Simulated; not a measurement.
## SiO2, response to strain

Start from SiO2 (space group P4_12_12, No. 92; a = 4.980 Å, c = 6.917 Å). Axes: x, y, z lie along a, b, c of the conventional cell.

Strains are applied to the cell and any free atomic positions relax; under biaxial strain the out-of-plane vector relaxes too.

The values are results of DFT with r2SCAN, PAW potentials and a 500 eV plane-wave cutoff, spin-orbit coupling left out, earlier PAW set, not measurements.

Notes on the quantities. pressure: mean of the normal stresses, compression positive.

| case | space group | band gap | hole mass | shortest interatomic distance | pressure |
|---|---|---|---|---|---|
| base | P4_12_12 (No. 92) | 6.35 eV | 1.7 mₑ along c, 2.0 mₑ across (at Γ) | 1.613 Å | 0.00 GPa |
| biaxial strain −3.90 %, plane normal [001], relaxed out of plane | P4_12_12 (No. 92) | 6.56 eV | 1.9 mₑ out of plane, 2.1 mₑ in plane (at Γ) | 1.611 Å | 1.88 GPa |
| biaxial strain +1.86 %, plane normal [001], relaxed out of plane | P4_12_12 (No. 92) | 6.24 eV | 1.6 mₑ out of plane, 1.8 mₑ in plane (at Γ) | 1.612 Å | -0.67 GPa |
| isotropic strain −4.83 % | P4_12_12 (No. 92) | 6.67 eV | 2.0 mₑ (at Γ) | 1.610 Å | 3.39 GPa |
| isotropic strain −1.43 % | P4_12_12 (No. 92) | 6.45 eV | 1.8 mₑ along c, 2.2 mₑ across (at Γ) | 1.612 Å | 0.74 GPa |
| uniaxial strain ε_xx = −0.51 % | P2_12_12_1 (No. 19) | 6.36 eV | 1.7 mₑ along z, 2.0 mₑ across (at Γ) | 1.613 Å | 0.09 GPa |
| tensor shear ε_xy = +0.40 % | C222_1 (No. 20) | 6.35 eV | 1.7 mₑ along z, 2.0 mₑ across (at Γ) | 1.612 Å | 0.02 GPa |
| tensor shear ε_xz = +1.97 % | P2_1 (No. 4) | 6.30 eV | – | 1.606 Å | -0.05 GPa |

Effective masses come from finite differences of ±0.01 Å⁻¹. Stability against distortions was not tested.
